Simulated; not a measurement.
Element substitutions in CaSnF6

Start from CaSnF6 (space group R-3, No. 148; a = 6.0073 Å, c = 14.7748 Å (hexagonal axes); a cell from a computed database, its experimental status unchecked).

Each row replaces one element on all its sites; cell and atoms are relaxed.

Calculations: Kohn–Sham DFT with the PBE functional, run with PAW and 420 eV plane waves, no SOC.

```json
[
 {"case": "base", "volume per atom": "19.24 Å³", "band gap": "5.45 eV"},
 {"case": "F → I", "volume per atom": "42.33 Å³", "band gap": "0.54 eV"},
 {"case": "F → Cl", "volume per atom": "28.09 Å³", "band gap": "2.62 eV"},
 {"case": "F → Br", "volume per atom": "[?]", "band gap": "[?]"}
]
```

**Question.** What belongs in the blanks?

**Answer.** 
- F → Br, volume per atom: 33.27 Å³
- F → Br, band gap: 1.52 eV

Spin-orbit coupling, missing from the scalar runs, can matter with I. Stability against distortions was not tested. As relaxed here, CaSnI6, CaSnCl6 and CaSnBr6 are hypothetical phases, not in the database extracts checked.
